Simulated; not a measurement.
Structures of equal composition on the (100) surface of rock-salt TaC: Mg on all Ta sites of the second plane; Mg on all Ta sites of the top plane. The slabs share one bottom face, and each structure is named by its start. These are constructed structures in small cells; real faces may alloy, dewet or reconstruct in larger ones, and not all known structures of the face are among them. Slabs of about 11 Å with all that they carry, Fermi-Dirac smearing of 0.1 eV. Bottom of the slabs: a bare face, its two planes held. Relaxed from the named starts with such symmetry as they have, on meshes of like density; energies extrapolated to zero smearing; no spin-orbit coupling, no U. Spin-polarised runs, if any, are marked in brackets, and their order is one that fits the cell; the others ran without spin.

Host crystal: rock-salt TaC, a metal or without a clear band gap (PBE).

Method: r2SCAN, at the PBE geometry (plane waves to 500 eV, PAW).

Rank these by energy per 1x1 cell (lowest first), as r2SCAN, at the PBE geometry gives it.

Mg on all Ta sites of the second plane (0.000 eV), Mg on all Ta sites of the top plane (0.389 eV)
